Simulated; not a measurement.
Base system: InP in the zinc blende structure (space group F-43m, No. 216; a = 5.907 Å). Axes: x, y, z lie along the cube axes.

Level of theory: r2SCAN, PAW, cutoff 500 eV, no spin-orbit coupling.

Before the change:

- Band gap: 1.03 eV
- Shortest interatomic distance: 2.558 Å

Now apply this change: a free-standing slab of 1 layer (2 atoms, 2 a layer) is cut normal to [110], with 15 Å of vacuum and the in-plane cell held at bulk. Such a layer consists of separate zigzag In–P chains, each atom with two neighbours. The atoms were relaxed without spin polarisation from a flat start, where symmetry keeps the layer flat; buckling was not tried.

Task: Predict the new band gap.

Result: The band gap decreases by 0.71 eV, from 1.03 eV to 0.32 eV.

Task: What does the calculation give for the gap character after the change?

Result: The gap character comes out as direct at U.

Task: How does this affect the shortest interatomic distance?

Result: The shortest interatomic distance drops by 0.206 Å, from 2.558 Å to 2.352 Å.

No phonon test of stability was made. k-point labels follow each cell's own Brillouin zone.
